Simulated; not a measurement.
Consider SrTe in the rock salt structure (space group Fm-3m, No. 225).

```yaml
crystal:
  lattice:
    - [0.00000, 3.30333, 3.30333]
    - [3.30333, 0.00000, 3.30333]
    - [3.30333, 3.30333, 0.00000]
  atoms:
    - { symbol: Sr, position: [0.00000, 0.00000, 0.00000] }
    - { symbol: Te, position: [0.50000, 0.50000, 0.50000] }
```

Cartesian axes are those of the cell as printed.

Calculations: PBEsol, no SOC.

Perturbation: the cell is compressed by 1.50 % along z with no lateral relaxation, atoms relaxed at fixed cell.

Problem. Predict the stress tensor and what it implies for the stiffness.

Solution. Stress of the strained cell less that of the base (GPa, compression positive):
```
   0.16    0.00    0.00
   0.00    0.16    0.00
   0.00    0.00    1.43
```

Then −Δσ_ii/ε with ε = -0.0150 gives secant stiffness values (nonlinear terms included at this strain): C33 ≈ 95 GPa.

No phonon test of stability was made.
